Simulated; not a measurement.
**MgS, response to strain**

Consider MgS in the rock salt structure (space group Fm-3m, No. 225).

```
MgS
1.0
    0.00000     2.61484     2.61484
    2.61484     0.00000     2.61484
    2.61484     2.61484     0.00000
Mg S
1 1
Direct
  0.00000   0.00000   0.00000
  0.50000   0.50000   0.50000
```

Cartesian axes are those of the cell as printed.

Strains are applied to the cell and any free atomic positions relax; under biaxial strain the out-of-plane vector relaxes too.

The values are results of an electronic-structure code, PBE, PAW, cutoff 420 eV, spin-orbit coupling left out, not measurements.

Notes on the quantities. energy relative to the base: free energy F.

```json
[
 {"change": "base", "energy relative to the base": "0 meV/atom", "ratio −ε⊥/ε∥": "–", "band gap": "2.76 eV", "smallest direct gap": "3.60 eV"},
 {"change": "biaxial strain −3.00 %, plane normal [001], relaxed out of plane", "energy relative to the base": "+18 meV/atom", "ratio −ε⊥/ε∥": "___", "band gap": "2.65 eV", "smallest direct gap": "3.81 eV"},
 {"change": "biaxial strain −2.50 %, plane normal [001], relaxed out of plane", "energy relative to the base": "+12 meV/atom", "ratio −ε⊥/ε∥": "0.63", "band gap": "2.67 eV", "smallest direct gap": "___"},
 {"change": "biaxial strain −2.00 %, plane normal [001], relaxed out of plane", "energy relative to the base": "+7.5 meV/atom", "ratio −ε⊥/ε∥": "0.63", "band gap": "2.68 eV", "smallest direct gap": "3.74 eV"},
 {"change": "biaxial strain −1.50 %, plane normal [001], relaxed out of plane", "energy relative to the base": "+4.2 meV/atom", "ratio −ε⊥/ε∥": "0.62", "band gap": "2.70 eV", "smallest direct gap": "3.70 eV"},
 {"change": "biaxial strain −1.00 %, plane normal [001], relaxed out of plane", "energy relative to the base": "+1.8 meV/atom", "ratio −ε⊥/ε∥": "0.62", "band gap": "2.72 eV", "smallest direct gap": "3.67 eV"},
 {"change": "biaxial strain −0.50 %, plane normal [001], relaxed out of plane", "energy relative to the base": "+0.4 meV/atom", "ratio −ε⊥/ε∥": "–", "band gap": "2.74 eV", "smallest direct gap": "3.63 eV"},
 {"change": "biaxial strain +0.50 %, plane normal [001], relaxed out of plane", "energy relative to the base": "+0.4 meV/atom", "ratio −ε⊥/ε∥": "–", "band gap": "___", "smallest direct gap": "___"},
 {"change": "biaxial strain +1.00 %, plane normal [001], relaxed out of plane", "energy relative to the base": "+1.7 meV/atom", "ratio −ε⊥/ε∥": "0.59", "band gap": "2.66 eV", "smallest direct gap": "3.47 eV"},
 {"change": "biaxial strain +3.00 %, plane normal [001], relaxed out of plane", "energy relative to the base": "+14 meV/atom", "ratio −ε⊥/ε∥": "0.56", "band gap": "2.48 eV", "smallest direct gap": "3.22 eV"}
]
```

Question: Complete the table.

Answer: 
- biaxial strain −3.00 %, plane normal [001], relaxed out of plane, ratio −ε⊥/ε∥: 0.64
- biaxial strain −2.50 %, plane normal [001], relaxed out of plane, smallest direct gap: 3.77 eV
- biaxial strain +0.50 %, plane normal [001], relaxed out of plane, band gap: 2.71 eV
- biaxial strain +0.50 %, plane normal [001], relaxed out of plane, smallest direct gap: 3.54 eV

Whether these cells are dynamically stable was not tested.
